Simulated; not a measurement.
Input for (PbS)5/(PbSe)9 rock salt (110) superlattice on PbS:

Input:
```yaml
crystal:
  lattice:
    - [4.249393567, 0.0, 0.0]
    - [0.0, 6.00527595, 0.0]
    - [0.0, 0.0, 30.883530049]
  atoms:
    - { symbol: Pb, position: [0.0, 0.0, 0.0] }
    - { symbol: S, position: [0.0, 0.5, 0.0] }
    - { symbol: Pb, position: [0.5, 0.5, 0.0687971] }
    - { symbol: S, position: [0.5, 0.0, 0.0687971] }
    - { symbol: Pb, position: [0.0, 0.0, 0.1375942] }
    - { symbol: S, position: [0.0, 0.5, 0.1375942] }
    - { symbol: Pb, position: [0.5, 0.5, 0.2063912] }
    - { symbol: S, position: [0.5, 0.0, 0.2063912] }
    - { symbol: Pb, position: [0.0, 0.0, 0.2751883] }
    - { symbol: S, position: [0.0, 0.5, 0.2751883] }
    - { symbol: Pb, position: [0.5, 0.5, 0.3460321] }
    - { symbol: Se, position: [0.5, 0.0, 0.3460321] }
    - { symbol: Pb, position: [0.0, 0.0, 0.4189226] }
    - { symbol: Se, position: [0.0, 0.5, 0.4189226] }
    - { symbol: Pb, position: [0.5, 0.5, 0.4918131] }
    - { symbol: Se, position: [0.5, 0.0, 0.4918131] }
    - { symbol: Pb, position: [0.0, 0.0, 0.5647037] }
    - { symbol: Se, position: [0.0, 0.5, 0.5647037] }
    - { symbol: Pb, position: [0.5, 0.5, 0.6375942] }
    - { symbol: Se, position: [0.5, 0.0, 0.6375942] }
    - { symbol: Pb, position: [0.0, 0.0, 0.7104847] }
    - { symbol: Se, position: [0.0, 0.5, 0.7104847] }
    - { symbol: Pb, position: [0.5, 0.5, 0.7833752] }
    - { symbol: Se, position: [0.5, 0.0, 0.7833752] }
    - { symbol: Pb, position: [0.0, 0.0, 0.8562657] }
    - { symbol: Se, position: [0.0, 0.5, 0.8562657] }
    - { symbol: Pb, position: [0.5, 0.5, 0.9291562] }
    - { symbol: Se, position: [0.5, 0.0, 0.9291562] }
basis:
  ecutwfc: 420
  ecutrho_ratio: 4
  xc_grid: 2
kpoints:
  mp_grid: { grid: [7, 5, 1] }
hamiltonian:
  xc: pbe
  dispersion: none
  pseudopotentials: { kind: paw }
scf:
  n_extra_bands: 25
  occupations: { method: fermi_dirac, width: 0.01 }
output:
  forces: true
  stress: true
  eigenstates:
    kpoints:
      - [0, 0, 0]
      - [0, 0, 0.5]
      - [0.5, 0.5, 0]
      - [0.5, 0, 0]
      - [0, 0.5, 0]
    e_range: [-4.0, 6.0]
    localisation: true
relax:
  f_tol: 0.02
  max_steps: 60
  cell: { fix: [a, b, angles], stress_tol: 0.08 }
```

Method: PBE (plane waves to 420 eV, PAW). Spin–orbit coupling is left out. Its k-point mesh 7×5×1, Fermi–Dirac width 0.01 eV.

What does the end of the output print (band table and long remarks left out, numbers rounded to eight decimals)?


```
SCF converged after 7 iterations
Free energy (F): -220437.094040 eV
Harris-Foulkes:  -220437.094040 eV  (|F-HF|=1.75e-10)
Internal energy: -220437.094040 eV  (E = F + TS)
E sigma→0 (E₀):  -220437.094040 eV
Fermi energy:    8.754749 eV
--- Per-component energies (eV) ---
  E_band       = -4188.601871
  E_kinetic    = 5618.450971
  E_local      = -51762.037387  (includes V_loc(G=0)·N_el)
  E_nonlocal   = -321.158036
  E_hartree    = 24071.581722
  E_xc         = -4522.726352
  E_vxc        = -3183.064672  (∫ρ·V_xc dr)
  E_paw        = -165848.562616  (= ΣΔE_a)
  E_vpaw       = -2683.952911  (= ΣTr[D̂ρ^β])
  E_aug_tail   = -0.004653  (compensation charges beyond the density's cutoff)
  E_ewald      = -27672.637689
  E_smearing   = 0.000000  (= −TS)
  E_closure    = 0.000000  (closes the sum)
  Σ components = -220437.094040   (vs F -220437.094040, Δ=0.00e0)
--- Forces (eV/Å), atoms counted from 1 ---
  atom   1  Pb     0.00000000     0.00000000    -0.00650470
  atom   2  S      0.00000000     0.00000000    -0.00628041
  atom   3  Pb     0.00000000     0.00000000     0.00137595
  atom   4  S      0.00000000     0.00000000     0.00082993
  atom   5  Pb     0.00000000     0.00000000     0.00000000
  atom   6  S      0.00000000     0.00000000     0.00000000
  atom   7  Pb     0.00000000     0.00000000    -0.00137595
  atom   8  S      0.00000000     0.00000000    -0.00082993
  atom   9  Pb     0.00000000     0.00000000     0.00650470
  atom  10  S      0.00000000     0.00000000     0.00628041
  atom  11  Pb     0.00000000     0.00000000    -0.00734540
  atom  12  Se     0.00000000     0.00000000    -0.00588177
  atom  13  Pb     0.00000000     0.00000000     0.00010381
  atom  14  Se     0.00000000     0.00000000     0.00682931
  atom  15  Pb     0.00000000     0.00000000    -0.00732327
  atom  16  Se     0.00000000     0.00000000    -0.00081806
  atom  17  Pb     0.00000000     0.00000000     0.00109220
  atom  18  Se     0.00000000     0.00000000     0.00311919
  atom  19  Pb     0.00000000     0.00000000     0.00000000
  atom  20  Se     0.00000000     0.00000000     0.00000000
  atom  21  Pb     0.00000000     0.00000000    -0.00109220
  atom  22  Se     0.00000000     0.00000000    -0.00311919
  atom  23  Pb     0.00000000     0.00000000     0.00732327
  atom  24  Se     0.00000000     0.00000000     0.00081806
  atom  25  Pb     0.00000000     0.00000000    -0.00010381
  atom  26  Se     0.00000000     0.00000000    -0.00682931
  atom  27  Pb     0.00000000     0.00000000     0.00734540
  atom  28  Se     0.00000000     0.00000000     0.00588177
  max |Σ_I F_I| component: 8.67e-19 eV/Å
--- Stress (GPa, compression-positive) ---
        1.306238       0.000000       0.000000
        0.000000       3.195513       0.000000
        0.000000       0.000000      -0.010193
  P = ⅓ Tr σ = 1.4972 GPa (14.972 kbar)
--- Relaxed structure (3 steps of the walk, 3 accepted, 1 SCFs on fresh bases) ---
  F+E_penalty+E_count = -220437.09404034 eV   max|allowed force component| = 7.345e-3 eV/Å   (the final SCF, on the basis selected at the relaxed cell)
  cell:  # Å, volume = 789.2941 Å³
    - [4.24939357, 0.0, 0.0]
    - [0.0, 6.00527595, 0.0]
    - [0.0, 0.0, 30.92993105]
  atoms:
    - { symbol: Pb, position: [0.0, 0.0, 0.00113467] }
    - { symbol: S, position: [0.0, 0.5, -0.00011873] }
    - { symbol: Pb, position: [0.5, 0.5, 0.06864890] }
    - { symbol: S, position: [0.5, 0.0, 0.06915316] }
    - { symbol: Pb, position: [0.0, 0.0, 0.13759416] }
    - { symbol: S, position: [0.0, 0.5, 0.13759416] }
    - { symbol: Pb, position: [0.5, 0.5, 0.20653943] }
    - { symbol: S, position: [0.5, 0.0, 0.20603517] }
    - { symbol: Pb, position: [0.0, 0.0, 0.27405366] }
    - { symbol: S, position: [0.0, 0.5, 0.27530706] }
    - { symbol: Pb, position: [0.5, 0.5, 0.34458974] }
    - { symbol: Se, position: [0.5, 0.0, 0.34652389] }
    - { symbol: Pb, position: [0.0, 0.0, 0.41928873] }
    - { symbol: Se, position: [0.0, 0.5, 0.41817887] }
    - { symbol: Pb, position: [0.5, 0.5, 0.49134624] }
    - { symbol: Se, position: [0.5, 0.0, 0.49196110] }
    - { symbol: Pb, position: [0.0, 0.0, 0.56478236] }
    - { symbol: Se, position: [0.0, 0.5, 0.56451019] }
    - { symbol: Pb, position: [0.5, 0.5, 0.63759416] }
    - { symbol: Se, position: [0.5, 0.0, 0.63759416] }
    - { symbol: Pb, position: [0.0, 0.0, 0.71040597] }
    - { symbol: Se, position: [0.0, 0.5, 0.71067813] }
    - { symbol: Pb, position: [0.5, 0.5, 0.78384209] }
    - { symbol: Se, position: [0.5, 0.0, 0.78322723] }
    - { symbol: Pb, position: [0.0, 0.0, 0.85589960] }
    - { symbol: Se, position: [0.0, 0.5, 0.85700946] }
    - { symbol: Pb, position: [0.5, 0.5, 0.93059859] }
    - { symbol: Se, position: [0.5, 0.0, 0.92866444] }
```

Cost: roughly 8 core-minutes.
